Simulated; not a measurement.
Base system: TiN in the rock salt structure (space group Fm-3m, No. 225; a = 4.2474 Å; relaxed with 0.1 eV smearing). Axes: x, y, z lie along the cube axes.

Level of theory: DFT with PBE, PAW potentials and a 420 eV plane-wave cutoff, no SOC, earlier PAW set.

Before the change:

| Item | Value |
|---|---|
| Volume per atom | 9.58 Å³ |

Now apply this change: biaxial strain −1.02 %, plane normal [001], relaxed out of plane (Cartesian); in-plane vectors clamped, the third vector and the atoms free.

How does this affect the energy relative to the base and volume per atom?

The energy goes up by 4.2 meV/atom; the volume per atom shrinks by 0.15 Å³, from 9.58 Å³ to 9.43 Å³.

Whether these cells are dynamically stable was not tested. All final runs are without spin polarisation. An odd electron count without spin: TiN.
